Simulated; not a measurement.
## What tensor shear ε_xy = +0.29 % does to Li2S

The parent structure is Li₂S in the anti-fluorite structure (space group Fm-3m, No. 225; a = 5.706 Å). Axes: x, y, z lie along the cube axes.

Perturbation: tensor shear ε_xy = +0.29 % (engineering shear γ = 0.0058); the atoms relax in the strained cell.

Level of theory: PBE (PAW, no spin-orbit coupling). Γ-centred 10×10×10 mesh, Fermi–Dirac width 0.05 eV.

```tsv
quantity	base	changed	shift
volume per atom	15.48 Å³	15.48 Å³	0.00 Å³
space group	Fm-3m (No. 225)	Immm (No. 71)	–
shortest interatomic distance	2.471 Å	2.467 Å	-0.004 Å
energy relative to the base (free energy F)	0 meV/atom	+0.1 meV/atom	+0.1 meV/atom
band gap	3.39 eV	3.38 eV	-0.01 eV
gap character	–	indirect, Γ → X	–
smallest direct gap	4.25 eV	4.24 eV	-0.01 eV
electron mass	0.64 mₑ along k, 0.34 mₑ across (at X)	0.64 mₑ along k, 0.34 mₑ across (at X)	–
valence-band top at Γ (three highest levels, from the VBM)	0.00, 0.00, 0.00 eV	0.00, -0.01, -0.02 eV	–
valley order (the lowest conduction-band minima on the path, energy above the VBM, named in the base's zone)	X along ⟨100⟩ 3.39 eV; Γ 4.25 eV	X along [001] 3.38 eV; X along [100] 3.38 eV; Γ 4.24 eV	–
stress (xx, yy, zz, yz, xz, xy; compression positive)	–	(0.00, 0.00, 0.00, 0.00, 0.00, -0.20) GPa	–
```

Effective masses come from finite differences of ±0.01 Å⁻¹. Along k means along the line from Γ to the band edge. Stability against distortions was not tested. Labels are those of the standard path for the cell's own space group.
